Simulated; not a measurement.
For LaScO₂F (model structure, started from the SrVO2H type, P4/mmm, No. 123, 5 atoms in the cell), LDA (plane waves, PAW) gives:

| Property | Value |
|---|---|
| lattice parameter a | 4.067 Å |
| lattice parameter c | 3.946 Å |
| bulk modulus B0 | 156 GPa |

Question: What does r²SCAN (plane waves, PAW) give for the same quantities?

Answer: 
- lattice constant a: 4.131 Å (rises by 1.6 %)
- lattice parameter c: 4.029 Å (grows by 2.1 %)
- bulk modulus: 141 GPa (drops by 9.6 %)

Changes are worked out from the printed values.

Unless a cell is named, each level is at its own relaxed cell (LDA 13.05, r²SCAN 13.75 Å³/atom).

Caveats: the formula leaves one electron per cell over (formally Sc²⁺, d¹), and the runs are without spin polarisation, which makes it a metal; a magnetic state was not tried. The bulk modulus is −V dP/dV from two relaxed cells at ±2 % in volume (LDA, r²SCAN). The program's density-functional and Hartree–Fock values are scalar-relativistic unless marked +SOC, with PAW data made under PBE.

A model structure was made by putting elements into a prototype or built by hand; it is no filed structure, need not be a known phase, and can be a saddle point held by its symmetry.
